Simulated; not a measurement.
The (21-31) surface of hcp Zr in its 1x1 cell, outermost plane spacing 0.17 Å in the ideal cut

Method: PBE (plane waves to 420 eV, PAW).

Model: 22-atom slab, 10.5 Å thick at the start, 7x5x1 mesh, Fermi-Dirac 0.1 eV, dipole correction, all atoms relaxed; start symmetry kept, larger cells not searched; no spin, no spin-orbit, no U.

The surface energy (mean of both faces) comes out as 1.69 J/m² and the surface energy before relaxation is 1.83 J/m². The work function of the top face is 3.37 eV. The energy released by relaxation is 0.77 eV and the cost is very roughly 40 core-minutes.
